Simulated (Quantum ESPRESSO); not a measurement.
**Equation of state of bcc Mo (space group 229): energy against volume (Quantum ESPRESSO, PBE)**

```xyz
1
Lattice="-1.5470 1.5470 1.5470 1.5470 -1.5470 1.5470 1.5470 1.5470 -1.5470" Properties=species:S:1:pos:R:3 pbc="T T T"
Mo     0.0000     0.0000     0.0000
```

Method of the run: PBE, GBRV 1.5 ultrasoft (PBE) pseudopotentials (plane waves; Quantum ESPRESSO). Settings: ecutwfc = 52 Ry; ecutrho = 416 Ry; occupations = smearing; smearing = fermi-dirac; degauss = 0.0036749 Ry; potentials = {Mo: mo_pbe_v1.uspp.F.UPF}; K_POINTS = automatic 26 26 26 0 0 0; conv_thr = 1e-10 Ry; mixing_beta = 0.3. The cell above is the first row's. The rows scale it uniformly. In all rows the k mesh is held. E is the free energy at the stated smearing, counted from the lowest row.

| V (Å^3/atom) | E (meV/atom) |
|---|---|
| 14.809 | 52.79 |
| 15.131 | 22.49 |
| 15.453 | 5.33 |
| 15.775 | 0.00 |
| 16.097 | 5.33 |
| 16.419 | 20.25 |
| 16.741 | 43.76 |
| 17.063 | 74.99 |
| 17.385 | ? |

Question: Fit E against V with the third-order Birch-Murnaghan form, a cubic in V^(-2/3), and predict the withheld value at V = 17.385.

Answer: With u = V^(-2/3) - 0.158, the rows have u = 0.007825, 0.005464, 0.003185, 0.000984, -0.001143, -0.003201, -0.005192, -0.007121. Least squares gives E = 1.204 - 2325.38·u + 1134014·u² + 738670·u³. Residuals (row less fit): -0.008, 0.015, 0.005, -0.015, -0.012, 0.007, 0.017, -0.011; standard error 0.017 (degrees of freedom: 4). Its minimum lies at u = 0.001024, so V0 = (0.159024)^(-3/2) = 15.77. There d²E/du² = 2273000 and d³E/du³ = 4432000, so B0 = (4/9) × 15.77^(-7/3) × 2273000 × 0.160218 = 260 GPa (the last factor turns the table's units into GPa), and B0' = 4 + (2/3) × 0.159024 × (4432000)/2273000 = 4.2. The program's pressures in the fitted runs (not shown) pass through zero at V = 15.76, 0.08 % from this V0. At the withheld row, u = -0.008990, so E = 1.204 - 2325.38 × (-0.008990) + 1134014 × (-0.008990)² + 738670 × (-0.008990)³ = 113.224 meV/atom. The calculation gives 113.14 meV/atom, 0.084 meV/atom below the prediction (0.1 % of the range of E in the table). The row lies outside the fitted rows, so this is an extrapolation. From the scatter of the fitted rows alone, a prediction at this place has a standard error of 0.040 meV/atom, so the miss is 2.1 times that.

Carrying the step between the two nearest rows on in a straight line would have given 106.22, off by 6.92; series whose last step already gives the withheld value aren't shown. The scan was laid around a cell of about the measured size, scaled by a guess for this functional. Spin polarisation is off. Cutoffs and mesh are single choices, not tested for convergence of this quantity. Series with a scatter that would blur these digits, or in which a gap closes, are not shown. Nor are scans whose minimum lies at an end fitted in this form.
